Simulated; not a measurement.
System: Mg-vacancy pair (Mg on one host Ti site, one Ti site vacant) in rock-salt TiN (neutral cell). The step: direct exchange of Mg with the vacancy (Mg-vacancy distance between ideal sites 3.00 Å throughout); the atom moves 2.84 Å along (0.00, 0.47, 0.47) of the unit cell; the moving atom starts with neighbours 2 N at 2.11, 2 N at 2.13, 2 N at 2.20 Å and ends with 2 N at 2.11, 2 N at 2.13, 2 N at 2.20 Å. A PBE band (plane-wave PAW, a 2×2×2 k-point mesh shifted by half a step, 64 host sites, 27 SCF runs with any check of the saddle's order, static, no finite-size correction) gives a forward barrier of 2.38 eV. The saddle point's order was not checked, and it lies on a symmetry element of the cell, where a band can be held. Forms of the defect that were not tried may lie lower.

Single points at the band's start and saddle point can refine it. Rough cost of one point, in units of the band's mean SCF on the same machine:

```tsv
Level	Cost of one point
PBE, a 4×4×4 k-point mesh shifted by half a step	about 8
r2SCAN at 500 eV, a 2×2×2 k-point mesh shifted by half a step	about 2
```

Problem. Which of these move the barrier by more than 0.1 eV, and how far does each move it?

Solution. Not one does. PBE, a 4×4×4 k-point mesh shifted by half a step: +0.04 eV; r2SCAN at 500 eV, a 2×2×2 k-point mesh shifted by half a step: +0.04 eV. Each functional is compared with PBE at the same k-points.

The program is a first-principles code.
